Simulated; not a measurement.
CdGaO3 (model structure, started from the PbTiO3 type, P4mm, No. 99, 5 atoms in the cell)

The numbers are results of r²SCAN+rVV10 (plane waves, PAW), not measurements.

Settings: plane-wave cutoff 560 eV, 14×14×14 k mesh, Fermi–Dirac smearing 0.05 eV, scalar-relativistic PAW data made under PBE.

Cell (relaxed at this level):

```yaml
crystal:
  lattice:
    - [3.44059, 0.00000, 0.00000]
    - [0.00000, 3.44059, 0.00000]
    - [0.00000, 0.00000, 5.06938]
  atoms:
    - { symbol: Ga, position: [0.50000, 0.50000, 0.62640] }
    - { symbol: Cd, position: [0.00000, 0.00000, 0.14147] }
    - { symbol: O, position: [0.00000, 0.50000, 0.46877] }
    - { symbol: O, position: [0.50000, 0.00000, 0.46877] }
    - { symbol: O, position: [0.50000, 0.50000, 0.98479] }
```

* **band gap**: none

Note: the relaxation could raise the start's symmetry but not lower it, so the cell can be a saddle point.

The run was not spin-polarised. With an odd number of electrons in the cell (51), such a run can't give an insulator; magnetic states, which might lie lower or open a gap, were not tried. Spin–orbit coupling is not included.

Computing time: around 22 core-minutes (rough).

A model structure was made by putting elements into a prototype or built by hand; it is no filed structure, need not be a known phase, and can be a saddle point held by its symmetry.
